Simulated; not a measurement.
Fault energy along a straight shift: rock-salt TiC, (100) plane

A periodic column of 12 atoms of rock-salt TiC, 13.0 Å high, is shifted on one (100) plane along ½⟨110⟩ by a part s of the full lattice translation (3.06 Å), which needn't be a system on which this crystal slips. Atoms relax along the normal alone. The height of the cell is held, which stores elastic energy in the column and can raise γ by a tenth or more near the midpoint. γ counts from the perfect crystal, is rounded to 10 mJ/m² and is symmetric about s = 0.5. Two Fourier terms, γ = A·sin²(πs) + B·sin²(2πs), make γ/x = (A + 4B) - 4B·x a line in x = sin²(πs), since sin²(2πs) = 4x(1 - x). Computed with PBE (plane waves to 420 eV, PAW). All rows share a 14×14×4 k mesh and Fermi-Dirac smearing of 0.1 eV (energies taken to zero smearing), without spin polarisation or spin-orbit coupling. Tilting the cell moves the k points along the normal.

| s | x | γ/x (J/m²) | γ (mJ/m²) |
|---|---|---|---|
| 0.10 | 0.095 | 4.11 | 390 |
| 0.16 | 0.232 | 3.79 | 880 |
| 0.22 | 0.406 | 3.47 | 1410 |
| 0.28 | 0.594 | 3.22 | 1910 |
| 0.34 | 0.768 | 3.05 | 2340 |
| 0.50 | 1.000 | ? | ? |

Problem. Using a straight line, estimate the missing γ/x at x = 1.000 from the other rows, showing the fit.

Solution. With u = x - 0.42, the rows have u = -0.32500, -0.18800, -0.01400, 0.17400, 0.34800. Means: u -0.0010000, γ/x 3.528. About the means, the sum of products is -0.45753 and the sum of squares of u is 0.29254; the slope is their ratio. Least squares gives γ/x = 3.526 - 1.564·u. Residuals (row less fit): 0.076, -0.030, -0.078, -0.034, 0.068; standard error 0.079 (degrees of freedom: 3). The slope is -4B, so B = 0.39 J/m². At the withheld row, u = 0.58000, so γ/x = 3.526 - 1.564 × 0.58000 = 2.619 J/m². The calculation gives 2.96 J/m², 0.341 J/m² above the prediction (29.7 % of the range of γ/x in the table). The row lies outside the fitted rows, so this is an extrapolation.

A run at s = 0.41 isn't shown. The withheld row is the midpoint of the path, where γ/x = γ = A; a path off this straight line can cost less. Only series are tabulated that rise all the way to the midpoint.

The residuals are positive at both ends of the fitted rows and negative between, so γ/x curves upward: this is a limit of the two-term form, and the straight line falls short at the midpoint.
